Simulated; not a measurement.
A structure of tetragonal ZrO2 with Al and Ta, 48 sites off equilibrium:

```xyz
48
Lattice="7.2421 7.2421 0.0000 -7.2421 7.2421 0.0000 0.0000 0.0000 5.2829" Properties=species:S:1:pos:R:3 pbc="T T T"
Al    -1.8105     5.3669     2.6197
Ta    -1.8105     8.8849     2.5082
Zr     1.8149     1.7675     2.6578
Zr     1.6978     5.3907     2.6148
Zr     1.8062     9.0096     2.6578
Zr    -5.3189     5.3907     2.6148
Zr     5.4316     5.4541     2.7570
Zr    -1.8105     1.8454     2.6587
Zr    -3.6113     3.5343     0.0051
Zr    -3.5557     7.1043    -0.0122
Zr     0.0408    -0.0447    -0.0063
Zr    -0.0098     3.5343     0.0051
Zr    -0.0654     7.1043    -0.0122
Zr     0.0300    10.8723     0.0188
Zr     3.5910     3.6302     0.0188
Zr     3.5803     7.1974    -0.0063
O     -1.8105     3.7673     1.7152
O     -1.8105     6.9995     1.6723
O     -5.3363     7.2710     1.5477
O      1.9027     3.5298     1.5677
O      1.7152     7.2710     1.5477
O      1.7184    10.7719     1.5677
O     -1.8105    10.8036     1.8843
O      5.4316     7.2305     1.6366
O     -1.8105     3.2863     4.3698
O     -1.8105     7.5925     4.2083
O     -5.2782     7.3144     4.1941
O      1.7716     3.6868     4.1999
O      1.6571     7.3144     4.1941
O      1.8495    10.9289     4.1999
O     -1.8105    11.3448     4.5498
O      5.4316     7.2343     4.3047
O     -3.8203     5.3433     0.9631
O     -3.3296     8.9860     0.9355
O     -0.0155     1.7884     1.1122
O      0.1993     5.3433     0.9631
O     -0.2914     8.9860     0.9355
O      0.0666    12.6717     1.0883
O      3.5545     5.4296     1.0883
O      3.6366     9.0305     1.1122
O     -3.3631     5.4348     3.6088
O     -3.4823     9.3513     3.4953
O      0.0558     1.7326     3.7159
O     -0.2579     5.4348     3.6088
O     -0.1388     9.3513     3.4953
O      0.1109    12.8236     3.6801
O      3.5101     5.5815     3.6801
O      3.5653     8.9747     3.7159
```

Computed with PBE (plane waves to 420 eV, PAW). Spin–orbit coupling is left out; the runs are not spin-polarised. Its k-point mesh 2×2×4, Fermi–Dirac width 0.01 eV.

Q: What forces act on the atoms (eV/Å, in the order given), and what is the pressure?

A: 
| atom | Fx | Fy | Fz |
|---|---|---|---|
| Al1 | 0.000 | 0.010 | 0.118 |
| Ta2 | 0.000 | 0.401 | 0.217 |
| Zr3 | 0.074 | 0.081 | -0.085 |
| Zr4 | 0.260 | -0.020 | -0.095 |
| Zr5 | -0.074 | 0.081 | -0.085 |
| Zr6 | -0.260 | -0.020 | -0.095 |
| Zr7 | 0.000 | -0.066 | -0.072 |
| Zr8 | 0.000 | -0.203 | -0.005 |
| Zr9 | 0.019 | -0.017 | 0.042 |
| Zr10 | -0.209 | 0.236 | -0.127 |
| Zr11 | -0.165 | -0.146 | 0.125 |
| Zr12 | -0.019 | -0.017 | 0.042 |
| Zr13 | 0.209 | 0.236 | -0.127 |
| Zr14 | -0.281 | 0.180 | 0.031 |
| Zr15 | 0.281 | 0.180 | 0.031 |
| Zr16 | 0.165 | -0.146 | 0.125 |
| O17 | 0.000 | -0.205 | 0.049 |
| O18 | 0.000 | -0.187 | -0.210 |
| O19 | -0.004 | 0.076 | 0.274 |
| O20 | -0.041 | -0.051 | 0.131 |
| O21 | 0.004 | 0.076 | 0.274 |
| O22 | 0.041 | -0.051 | 0.131 |
| O23 | 0.000 | 0.271 | 0.024 |
| O24 | 0.000 | 0.021 | 0.192 |
| O25 | 0.000 | 0.114 | 0.117 |
| O26 | 0.000 | -0.340 | 0.182 |
| O27 | 0.066 | -0.085 | 0.181 |
| O28 | -0.098 | -0.044 | 0.115 |
| O29 | -0.066 | -0.085 | 0.181 |
| O30 | 0.098 | -0.044 | 0.115 |
| O31 | 0.000 | -0.189 | 0.125 |
| O32 | 0.000 | 0.026 | 0.075 |
| O33 | 0.097 | 0.031 | -0.181 |
| O34 | -0.138 | -0.119 | -0.160 |
| O35 | 0.021 | 0.075 | -0.155 |
| O36 | -0.097 | 0.031 | -0.181 |
| O37 | 0.138 | -0.119 | -0.160 |
| O38 | 0.086 | 0.109 | -0.279 |
| O39 | -0.086 | 0.109 | -0.279 |
| O40 | -0.021 | 0.075 | -0.155 |
| O41 | -0.182 | -0.003 | -0.005 |
| O42 | -0.162 | -0.172 | -0.062 |
| O43 | 0.117 | 0.047 | -0.113 |
| O44 | 0.182 | -0.003 | -0.005 |
| O45 | 0.162 | -0.172 | -0.062 |
| O46 | 0.014 | -0.005 | -0.044 |
| O47 | -0.014 | -0.005 | -0.044 |
| O48 | -0.117 | 0.047 | -0.113 |

Pressure: -3.68 GPa.
